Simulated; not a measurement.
```xyz
3
Lattice="0.0000 3.1480 3.1480 3.1480 0.0000 3.1480 3.1480 3.1480 0.0000" Properties=species:S:1:pos:R:3 pbc="T T T"
Mg     4.7220     4.7220     4.7220
Mg     1.5740     1.5740     1.5740
Ge     0.0000     0.0000     0.0000
```

The numbers are results of r2SCAN with spin-orbit coupling, rigid bands (plane waves, PAW), not measurements. Condition of this run: hydrostatic pressure 2 GPa (the target of the relaxation). Cell: cell and atoms relaxed with r2SCAN, then loaded as said.

**Question.** Predict the electron conductivity mass (n e² τ/σ) at 300 K, by direction if it differs.

**Answer.** 0.26 mₑ.

**Question.** Predict the hole conductivity mass (n e² τ/σ) at 300 K, by direction if it differs.

**Answer.** 0.45 mₑ.

**Question.** And the band gap?

**Answer.** 0.35 eV at this level; semilocal functionals usually fall short of the measured gap.

Rigid bands, one relaxation time for all states, no polarons.
